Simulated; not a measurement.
```
AlLaO3
1.0
    3.76962    -0.00392    -0.00392
   -0.00392     3.76962    -0.00392
   -0.00392    -0.00392     3.76962
La Al O
1 1 3
Direct
  0.50000   0.50000   0.50000
  0.00000   0.00000   0.00000
  0.00000   0.50000   0.00000
  0.50000   0.00000   0.00000
  0.00000   0.00000   0.50000
```

Calculation: PBEsol with spin-orbit coupling, rigid bands (plane waves, PAW). Condition of this run: uniaxial stress along [111] of 1 GPa (compression positive) (the target of the relaxation). Geometry: cell and atoms relaxed with PBEsol, then loaded as said. The structure is the untilted perovskite, cubic before loading, which is LaAlO₃'s high-temperature phase; at 300 K the real crystal has tilted octahedra.

Task: What conductivity effective mass do dilute holes have at 300 K, from σ along a cube axis?

Result: 1.57 mₑ.

Task: Predict the electron conductivity mass (n e² τ/σ) of dilute electrons at 300 K, from σ along a cube axis.

Result: 0.57 mₑ.

Task: And the band gap?

Result: 3.44 eV at this level; semilocal functionals usually fall short of the measured gap.

Rigid bands, one relaxation time for all states, no polarons.
